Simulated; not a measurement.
The parent structure is NbN in the rock salt structure (space group Fm-3m, No. 225; a = 4.412 Å; relaxed with 0.1 eV smearing). Axes: x, y, z lie along the cube axes.

The values are results of Kohn–Sham DFT with the r2SCAN functional, run with PAW and 500 eV plane waves, no SOC, not measurements.

Base values:

| Quantity | Result |
|---|---|
| Pressure | 0.0 GPa |

One thing is altered: the cell is stretched by 1.13 % along y with no lateral relaxation; the atoms relax in the strained cell.

### Question
Predict the new pressure.

### Answer
The pressure goes from zero to -3.4 GPa.

### Question
What does the calculation give for the energy relative to the base after the change?

### Answer
The energy increases by 2.8 meV/atom.

No symmetry-breaking start was tried, so stability is untested.
